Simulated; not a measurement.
Starting geometry of a relaxation of a model of hydrogenated amorphous carbon (C₆₀H₂₄), as a machine-learned potential (CHGNet) left it. It is a model cell: composition and starting density were chosen by hand, and all elements were melted together.

```
CELL_PARAMETERS angstrom
      8.96082     0.00000     0.00000
      0.00000     8.96082     0.00000
      0.00000     0.00000     8.96082
ATOMIC_POSITIONS crystal
  C  0.64417 0.52949 0.20733
  C  0.52483 0.73021 0.69355
  C  0.33433 0.14375 0.80579
  C  0.99225 0.91195 0.88332
  C  0.57831 0.63794 0.44138
  C  0.14467 0.64015 0.73622
  C  0.34422 0.17308 0.17040
  C  0.55950 0.75434 0.54004
  C  0.89315 0.00807 0.81301
  C  0.07365 0.97747 0.29049
  C  0.91582 0.50624 0.16527
  C  0.95791 0.46989 0.66379
  C  0.54108 0.48963 0.48651
  C  0.34753 0.17063 0.33123
  C  0.59644 0.91847 0.24352
  C  0.11751 0.71963 0.35131
  C  0.44779 0.85831 0.73932
  C  0.69262 0.79374 0.24626
  C  0.24264 0.58843 0.97816
  C  0.86261 0.15689 0.86937
  C  0.10757 0.49055 0.69626
  C  0.23601 0.40482 0.34612
  C  0.71605 0.39057 0.83913
  C  0.44373 0.96825 0.62725
  C  0.19718 0.34684 0.69260
  C  0.29185 0.30172 0.10208
  C  0.48720 0.13275 0.37888
  C  0.25975 0.28126 0.81301
  C  0.16318 0.68588 0.88407
  C  0.15251 0.26156 0.55161
  C  0.24105 0.26745 0.41148
  C  0.81313 0.27478 0.77516
  C  0.43537 0.89743 0.88562
  C  0.99479 0.23650 0.54475
  C  0.52433 0.90662 0.50343
  C  0.92333 0.16967 0.42460
  C  0.97987 0.10541 0.28851
  C  0.58042 0.63089 0.80045
  C  0.79838 0.48417 0.25388
  C  0.54710 0.98867 0.37498
  C  0.40845 0.05450 0.07897
  C  0.64219 0.49419 0.74394
  C  0.57464 0.66667 0.95825
  C  0.93960 0.14848 0.14515
  C  0.90303 0.32294 0.65217
  C  0.51217 0.81590 0.99681
  C  0.82391 0.96217 0.68221
  C  0.50476 0.92556 0.11917
  C  0.20653 0.70094 0.22709
  C  0.08371 0.81640 0.94393
  C  0.23871 0.57454 0.13269
  C  0.62926 0.66413 0.29632
  C  0.91622 0.20768 0.01384
  C  0.59001 0.42417 0.61342
  C  0.38107 0.04320 0.92640
  C  0.62253 0.54168 0.04397
  C  0.66315 0.40351 0.98277
  C  0.06501 0.86215 0.38970
  C  0.26358 0.42655 0.19305
  C  0.38558 0.10536 0.66207
  H  0.82264 0.84556 0.64883
  H  0.91340 0.57509 0.06475
  H  0.80136 0.16685 0.42960
  H  0.94698 0.32781 0.00422
  H  0.30122 0.50261 0.91352
  H  0.48147 0.42045 0.40660
  H  0.58564 0.30289 0.62359
  H  0.77696 0.79410 0.15813
  H  0.21344 0.50245 0.41471
  H  0.75569 0.04178 0.62160
  H  0.27488 0.79721 0.19566
  H  0.02040 0.45561 0.19792
  H  0.10859 0.72417 0.65492
  H  0.09497 0.82495 0.06540
  H  0.66887 0.30788 0.05889
  H  0.06427 0.62842 0.41159
  H  0.27008 0.30454 0.97801
  H  0.81304 0.43689 0.36522
  H  0.38572 0.19548 0.58100
  H  0.55676 0.21556 0.43744
  H  0.00102 0.87835 0.49215
  H  0.88376 0.56697 0.66931
  H  0.15296 0.97424 0.19850
  H  0.57060 0.43718 0.23909
```

All values below come from PBE-D3(BJ), scalar-relativistic without spin-orbit coupling (plane waves to 420 eV, PAW). Sampling: one k-point at (1/4, 1/4, 1/4); Fermi-Dirac width 0.05 eV; no spin polarisation. One k-point is coarse where levels lie close to the Fermi energy, as here: forces can move by some tenths of an eV/Å on a denser mesh. The cell may change its volume and shape.

Bonds are counted up to C-C 1.72 Å, C-H 1.30 Å, H-H 0.90 Å.

Task: What does the relaxation do?

Result: The energy falls by 74 meV/atom in 42 steps, and the largest force component goes from 2.41 to 0.029 eV/Å. The run converged. The volume changes by +13.7 %, to 817.8 Å³ (the energy change holds a step of up to some meV/atom where a fresh plane-wave basis is taken at the new cell). Stress components of up to 0.0 GPa stay. Mean coordination at one set of cut-offs (metal atoms count anions alone where O, N, F or Cl are present): C 2.97 to 2.97, H 1.00 to 1.00. A later run seeded with moments kept them and lay lower, so this end isn't the lowest state found.

Task: Which 6 atoms move most, and how (Å, apart from the cell's own change and a common shift)?

Result: 
| atom | dx | dy | dz |
|---|---|---|---|
| H80 | -2.64 | -1.66 | 0.53 |
| C27 | -1.42 | -0.87 | 0.14 |
| H76 | 1.38 | 0.48 | 0.05 |
| H77 | 1.18 | 0.40 | 0.35 |
| H71 | -0.68 | 0.07 | -0.79 |
| H74 | -0.78 | -0.45 | -0.38 |
